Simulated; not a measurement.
What biaxial strain −0.42 %, plane normal [111], relaxed out of plane does to Nb

The parent structure is Nb in the bcc (W type) structure (space group Im-3m, No. 229; a = 3.3045 Å; relaxed with 0.1 eV smearing). Axes: x, y, z lie along the cube axes.

Modification: biaxial strain −0.42 %, plane normal [111], relaxed out of plane (Cartesian); in-plane vectors clamped, the third vector and the atoms free.

Method: r2SCAN, PAW, 500 eV (without spin-orbit coupling). Γ-centred 28×28×28 mesh, Fermi–Dirac width 0.1 eV.

The volume per atom decreases by 0.02 Å³, from 18.04 Å³ to 18.02 Å³ and the space group goes from Im-3m (No. 229) to R-3m (No. 166). The shortest interatomic distance falls by 0.0083 Å to 2.853 Å and the energy stays essentially unchanged. The pressure (mean of the normal stresses, compression positive) goes from zero to 0.2 GPa and the band gap stays zero. The out-of-plane strain is +0.73 % and the mean in-plane stress (compression positive) comes out as +0.3 GPa.

Final structure (turned so that z lies along the plane normal):

```
CELL_PARAMETERS angstrom
      4.65360     0.00000     0.00000
      2.32680     4.03013     0.00000
      2.32680    -1.34338     0.96090
ATOMIC_POSITIONS crystal
  Nb 0.00000 0.00000 0.00000
```

No phonon test of stability was made. The final runs are not spin-polarised.
